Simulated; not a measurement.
BaHCl (P4/nmm, No. 129, 6 atoms in the cell; start COD 1534955), treated with G0W0@PBEsol (hard PAW, contour deformation, complete-basis limit).

Numerical settings: largest k mesh 6×6×4 (not extrapolated in the mesh).

Cell (measured lattice):

```cif
data_H2Ba2Cl2
_chemical_formula_sum 'Cl2 Ba2 H2'
_space_group_name_H-M_alt 'P4/nmm :1'
_space_group_IT_number 129
_space_group_name_Hall 'P 4ab 2ab -1ab'
_cell_length_a 4.39400
_cell_length_b 4.39400
_cell_length_c 7.23800
_cell_angle_alpha 90.000
_cell_angle_beta 90.000
_cell_angle_gamma 90.000
loop_
_space_group_symop_operation_xyz
  'x, y, z'
  '-y+1/2, x+1/2, z'
  '-x, -y, z'
  'y+1/2, -x+1/2, z'
  'x+1/2, -y+1/2, -z'
  '-y, -x, -z'
  '-x+1/2, y+1/2, -z'
  'y, x, -z'
  '-x+1/2, -y+1/2, -z'
  'y, -x, -z'
  'x+1/2, y+1/2, -z'
  '-y, x, -z'
  '-x, y, z'
  'y+1/2, x+1/2, z'
  'x, -y, z'
  '-y+1/2, -x+1/2, z'
loop_
_atom_site_label
_atom_site_type_symbol
_atom_site_symmetry_multiplicity
_atom_site_Wyckoff_symbol
_atom_site_fract_x
_atom_site_fract_y
_atom_site_fract_z
_atom_site_occupancy
Cl1 Cl 2 c 0.00000 0.50000 0.34740 1
Ba1 Ba 2 c 0.50000 0.00000 0.20910 1
H1 H 2 a 0.00000 0.00000 0.00000 1
```

Question: Estimate the band gap that the calculation returns.

Answer: 
- band gap = 5.41 eV

Note: the file's cell can be that of a phase stable at another temperature; cell and atoms aren't relaxed at this level; the gap holds a correction of +0.32 eV to the complete basis.

Spin–orbit coupling is not included.

It cost very roughly 100 core-minutes of CPU time.

The program is a first-principles code.
